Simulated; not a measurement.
Base system: BN in the h-BN type structure (space group P6_3/mmc, No. 194; layered, stacked along the Cartesian z axis).

```
BN
1.0
    2.50644     0.00000     0.00000
   -1.25322     2.17064     0.00000
    0.00000     0.00000     6.61469
B N
2 2
Direct
  0.33333   0.66667   0.25000
  0.66667   0.33333   0.75000
  0.33333   0.66667   0.75000
  0.66667   0.33333   0.25000
```

Cartesian axes are those of the cell as printed.

Computed with PBE-D3(BJ), PAW, 420 eV (spin-orbit coupling left out).

Strains are applied to the cell and any free atomic positions relax; under stress the whole cell relaxes.

One change was made to it. Results:

| quantity | base | after |
|---|---|---|
| band gap | 4.24 eV | 4.22 eV |
| energy relative to the base (free energy F) | 0 meV/atom | +0.2 meV/atom |
| smallest direct gap | 4.64 eV | 4.47 eV |

Question: Which of these changes matches the shifts?
(A) tensor shear ε_yz = +1.84 %
(B) uniaxial strain ε_yy = −0.84 %
(C) uniaxial strain ε_xx = −0.88 %
(D) uniaxial stress, 8 GPa compression along x
(E) strain tensor (xx, yy, zz, yz, xz, xy) = (+0.44, +0.73, −2.27, −0.31, +0.60, −0.15) %

Answer: A, tensor shear ε_yz = +1.84 %. For comparison, the energy relative to the base in the other runs: uniaxial strain ε_yy = −0.84 % gives +1.8 meV/atom; uniaxial stress, 8 GPa compression along x gives +2.1 meV/atom; strain tensor (xx, yy, zz, yz, xz, xy) = (+0.44, +0.73, −2.27, −0.31, +0.60, −0.15) % gives +2.7 meV/atom; uniaxial strain ε_xx = −0.88 % gives +1.9 meV/atom.

Beyond what the load breaks, stability against distortions was not tested.
